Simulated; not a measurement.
Pressure series in PbF2

Base system: PbF₂ in the fluorite structure (space group Fm-3m, No. 225).

```yaml
crystal:
  lattice:
    - [0.00000, 3.00043, 3.00043]
    - [3.00043, 0.00000, 3.00043]
    - [3.00043, 3.00043, 0.00000]
  atoms:
    - { symbol: Pb, position: [0.00000, 0.00000, 0.00000] }
    - { symbol: F, position: [0.75000, 0.75000, 0.75000] }
    - { symbol: F, position: [0.25000, 0.25000, 0.25000] }
```

Cell and atoms are relaxed at each pressure.

The values are results of PBE/PAW, no SOC, earlier PAW set, not measurements.

Notes on the quantities. enthalpy: H = E + PV relative to the base's energy.

| variant | enthalpy | band gap | width of the top valence band |
|---|---|---|---|
| base | – | 4.43 eV | 1.75 eV |
| pressure −2 GPa | -0.23 eV/atom | 4.41 eV | 1.58 eV |
| pressure −1 GPa | -0.11 eV/atom | 4.43 eV | 1.66 eV |
| pressure 0.9 GPa | +0.10 eV/atom | 4.43 eV | 1.83 eV |
| pressure 2.1 GPa | +0.23 eV/atom | 4.43 eV | 1.93 eV |
| pressure 4.5 GPa | +0.49 eV/atom | 4.42 eV | 2.12 eV |
| pressure 9 GPa | +0.96 eV/atom | 4.40 eV | 2.44 eV |
| pressure 15 GPa | +1.55 eV/atom | 4.37 eV | 2.82 eV |
| pressure 22.5 GPa | +2.25 eV/atom | 4.32 eV | 3.23 eV |
| pressure 30 GPa | +2.92 eV/atom | 4.26 eV | 3.59 eV |

With Pb present, leaving out spin-orbit coupling can change the band edges. Load acts through the strain it causes; cell and atoms are relaxed under it. No phonon test of stability was made. No other phases were tried under pressure.
